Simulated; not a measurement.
Functionals compared on O on the 1x1 (110) surface of zinc-blende InP (cut with top plane In + P), one in a 2x1 cell, started at the site 'bridge In-P (span 5.2 Å)', in the program (plane waves, PAW). The structure was relaxed with PBE; the other rows are single points on it, each with its references at the same level. Cutoff 420 eV (500 eV for r2SCAN). The points keep PBE's geometry, so each other functional's own relaxation is left out.

Host crystal: zinc-blende InP, with a band gap (PBE, scalar-relativistic without spin-orbit coupling).

Slab: 21 atoms, 8.9 Å thick at the start under the adsorbate (thin: gaps and levels are the slab's own); k 3x4x1, smearing 0.01 eV, dipole-corrected; 8 atoms held, the rest relaxed; no symmetry held; spin-polarised, no spin-orbit, no U, no dispersion correction. The starting moment vanished. At the end it is bonded to P. In PBE it is, or lies within 0.03 eV of, the lowest of the starts that converged. These notes are the PBE run's. r2SCAN: The program's check for a lower electronic state was not made. Adsorption energies are against ½ O2(g). A negative adsorption energy means that the adsorbate is more stable on the surface than in its reference.

| functional | adsorption energy (eV) | magnetic moment of the cell (μB) | rough cost of the single point |
|---|---|---|---|
| PBE | -1.70 | 0.00 | – |
| RPBE | (withheld) | 0.00 | around 6 core-minutes (rough) |
| r2SCAN | -1.66 | 0.00 | roughly 14 core-minutes |

### Question
Some entries are withheld; supply them.

### Answer

- RPBE, adsorption energy (eV): -1.57

The program is a code for electronic structure.
